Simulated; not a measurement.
YN under load (space group Fm-3m), the program with r2SCAN, rigid bands. Condition of this run: hydrostatic pressure of 6 GPa (compression positive) (the target of the relaxation). Band gap 0.48 eV, N_c = 1.16e19 cm⁻³ and N_v = 3.72e19 cm⁻³ at 300 K, conductivity masses of 0.201 mₑ (electrons) and 0.494 mₑ (holes). Take k_BT = 0.02585 eV.

### Question
Find the intrinsic carrier density and the intrinsic Fermi level.

### Answer
n_i = √(N_c N_v) exp(−E_g/2k_BT) = 2.08e19 × exp(−9.28) = 1.9e15 cm⁻³. The level lies (k_BT/2) ln(N_v/N_c) = 15 meV from mid-gap (positive towards the conduction band). Each 0.1 eV added to the gap lowers n_i by a factor of 6.9.

### Question
What thermal injection velocity √(2k_BT/πm) limits a ballistic channel?

### Answer
1.20e7 cm/s for electrons and 7.65e6 cm/s for holes, a ratio of √(m_h/m_e) = 1.57, for dilute carriers.

### Question
A film of it is 8 nm thick. Estimate the confinement energies in an infinite well.

### Answer
ħ²π²/(2m t²) = 0.376 eV·nm²/(m/mₑ × t²) gives 29.2 meV for electrons and 11.9 meV for holes, so the gap would widen to about 0.52 eV. Finite barriers and nonparabolic bands lower this, and with several valleys or bands the heaviest mass along the normal sets the lowest level, not this average.

Rigid bands with the computed gap; masses take one relaxation time for all states. Spin-orbit coupling is left out; where it splits the top of the valence band, N_v and the p-type Seebeck coefficient come out somewhat high without it. Geometry: cell and atoms relaxed with PBEsol.
